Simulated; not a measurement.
## Response to strain in TiC

The parent structure is TiC in the rock salt structure (space group Fm-3m, No. 225; a = 4.3327 Å; relaxed with 0.1 eV smearing). Axes: x, y, z lie along the cube axes.

Strains are applied to the cell and any free atomic positions relax; under biaxial strain the out-of-plane vector relaxes too; under stress the whole cell relaxes.

Level of theory: PBE (PAW, no SOC), earlier PAW set.

Notes on the quantities. energy relative to the base: free energy F; pressure: mean of the normal stresses, compression positive.

| variant | energy relative to the base | shortest interatomic distance | pressure |
|---|---|---|---|
| base | 0 meV/atom | 2.166 Å | 0.0 GPa |
| biaxial strain −1.24 %, plane normal [001], relaxed out of plane | +5.8 meV/atom | 2.139 Å | 5.1 GPa |
| biaxial strain −0.84 %, plane normal [001], relaxed out of plane | +2.6 meV/atom | 2.148 Å | 3.4 GPa |
| biaxial strain −2.13 %, plane normal [111], relaxed out of plane | +16 meV/atom | 2.145 Å | 8.2 GPa |
| isotropic strain +5.97 % | +0.213 eV/atom | 2.296 Å | -30.5 GPa |
| uniaxial strain ε_yy = −3.76 % | +26 meV/atom | 2.085 Å | 11.1 GPa |
| uniaxial strain ε_zz = +4.70 % | +30 meV/atom | 2.166 Å | -9.6 GPa |
| uniaxial stress, 3 GPa tension along x | +0.7 meV/atom | 2.164 Å | – |
| uniaxial stress, 2 GPa compression along x | +0.3 meV/atom | 2.157 Å | – |
| tensor shear ε_xz = −1.91 % | +7.8 meV/atom | 2.166 Å | 0.1 GPa |

Beyond what the load breaks, stability against distortions was not tested. The final runs are not spin-polarised.
